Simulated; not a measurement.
Take KBr in the rock salt structure (space group Fm-3m, No. 225; a = 6.549 Å) as the base.

Structures relaxed with plane-wave PAW DFT at the PBEsol level (unnamed code 420 eV), without spin-orbit coupling.

Base:

Simulated powder pattern, Cu Kα, λ = 1.54184 Å (kinematic, ideal powder, no thermal factors, no anomalous dispersion; the 8 strongest lines at most, above 2 %, up to 2θ = 90°):

```tsv
2θ (°)	I/Imax (%)	hkl
23.53	21	(111)
27.23	100	(200)
38.90	74	(220)
48.13	26	(222)
56.18	12	(400)
63.53	32	(420)
70.43	23	(422)
89.87	16	(442)
```

Modification: every lattice vector is shortened by 0.50 %, atoms relaxed at fixed cell.

Task: How do the reflections move or split?

Result: 
Simulated powder pattern, Cu Kα, λ = 1.54184 Å (kinematic, ideal powder, no thermal factors, no anomalous dispersion; the 8 strongest lines at most, above 2 %, up to 2θ = 90°):

```tsv
2θ (°)	d (Å)	I/Imax (%)	hkl
23.65	3.762	21	(111)
27.37	3.258	100	(200)
39.10	2.304	74	(220)
46.20	1.965	11	(311)
48.39	1.881	26	(222)
56.49	1.629	12	(400)
63.89	1.457	32	(420)
70.84	1.330	23	(422)
```

The indices refer to the base's conventional cell; one index is shown for lines that coincide. No line splits, and all move to higher angles. (442) has moved just past 90° and so out of the list. (311) isn't new: the base has it too, but it is weaker than the eight lines listed there.

The cells carry an imposed strain or load. Whether these cells are dynamically stable was not tested.
